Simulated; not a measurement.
Input and output of a relaxation of the atoms for PtSe2 (P3m1, 3 atoms in the cell).

Method: PBE (plane waves, PAW).

The change in words: one atom moved by 0.15 angstrom; relax: default → atoms; relax.f_tol: default → 0.03 eV/Å. Reference geometry:
```yaml
crystal:
  lattice:
    - [1.85940, -3.22058, 0.00000]
    - [1.85940, 3.22058, 0.00000]
    - [0.00000, 0.00000, 5.06476]
  atoms:
    - { symbol: Pt, position: [0.00000, 0.00000, 0.00000] }
    - { symbol: Se, position: [0.33333, 0.66667, 0.25500] }
    - { symbol: Se, position: [0.66667, 0.33333, 0.74500] }
```

Reference input (self-consistent single point, DFT, PBE, plane waves, default PAW files): basis.ecutwfc = 420 eV; kpoints.mp_grid.grid = 8 8 5; hamiltonian.xc = pbe; hamiltonian.pseudopotentials = {kind: paw} (the program's default PAW files); scf.occupations.method = fermi_dirac; scf.occupations.width = 0.01 eV. This run's input differs from it in these lines:

```diff
@@ -7,3 +7,3 @@
   atoms:
-    - { symbol: Pt, position: [0.000000, 0.000000, 0.000000] }
+    - { symbol: Pt, position: [0.000000, 0.000000, 0.029616] }
     - { symbol: Se, position: [0.333333, 0.666667, 0.255000] }
@@ -19,2 +19,4 @@
   occupations: { method: fermi_dirac, width: 0.01 eV }
+relax:
+  f_tol: 0.03
 output:
```

Log, with long lists cut:

```
   [... SCF lines of the steps left out ...]
relax step   1: F+E_penalty+E_count = -23462.09068220 eV  Δ(F+E_penalty+E_count) = +0.000e0 eV  max|allowed force component| = 2.366e0 eV/Å  Δτ_max = 0.0000 Å  (6 SCF iters, dr2 threshold 2.25e-5 eV, accepted)
relax step   2: F+E_penalty+E_count = -23462.26007195 eV  Δ(F+E_penalty+E_count) = -1.694e-1 eV  max|allowed force component| = 6.784e-1 eV/Å  Δτ_max = 0.1309 Å  (5 SCF iters, dr2 threshold 1.00e-4 eV, accepted)
relax step   3: F+E_penalty+E_count = -23462.27695936 eV  Δ(F+E_penalty+E_count) = -1.689e-2 eV  max|allowed force component| = 1.308e-2 eV/Å  Δτ_max = 0.0307 Å  (4 SCF iters, dr2 threshold 2.88e-5 eV, accepted)
relax step   4: F+E_penalty+E_count = -23462.27696158 eV  Δ(F+E_penalty+E_count) = -2.220e-6 eV  max|allowed force component| = 1.336e-2 eV/Å  Δτ_max = 0.0000 Å  (3 SCF iters, accepted)
the relaxation is at rest under the 6 symmetry operations that the run kept from its start: a minimum is not shown …
Stability not checked: this state was not tested for a lower state beside it, because too few of the mixer's solves of this state at the end of the SCF gave a …
Free energy (F): -23462.276962 eV
Internal energy: -23462.276620 eV  (E = F + TS)
E sigma→0 (E₀):  -23462.276791 eV
Entropy (-TS):   -0.000342 eV (-0.114 meV/atom)
Fermi energy:    13.372552 eV
--- Forces (eV/Å), atoms counted from 1 ---
  atom   1  Pt     0.00000000     0.00000000     0.00336892
   [... lines left out ...]
  F+E_penalty+E_count = -23462.27696158 eV   max|allowed force component| = 1.336e-2 eV/Å
  atoms:
    - { symbol: Pt, position: [-2.9898853112961957e-18, -2.989885311296194e-18, 0.009842232478022373] }
    - { symbol: Se, position: [0.3333333333333333, 0.6666666666666667, 0.270160581225768] }
    - { symbol: Se, position: [0.6666666666666667, 0.3333333333333333, 0.7496131862962098] }
```

The run converged.  The full log also holds: “iter 4 did not close the SCF: its close was put off for the readings that it lacked (scf_convergence_deferred on its scf_iter line)”.

Summary of the result:
- Free energy E − TS (on the zero of these files) = -23462.2770 eV
- Fermi level (on the code's own zero) = 13.37 eV
- Pressure = 4.38 GPa
- Largest force (vector length) = 0.013 eV/Å
- Relaxation steps = 4

The starting cell has typed, rounded lattice constants, without a prior relaxation at this level. Its lattice was rescaled by up to half a per cent. For this run, on top of that: one atom moved by 0.15 angstrom. Spin polarisation is off. The relaxation keeps the symmetry of its start, so its end need not be a minimum. The program's pressure includes its estimate of the finite-basis (Pulay) stress.

Keys are those of the program.
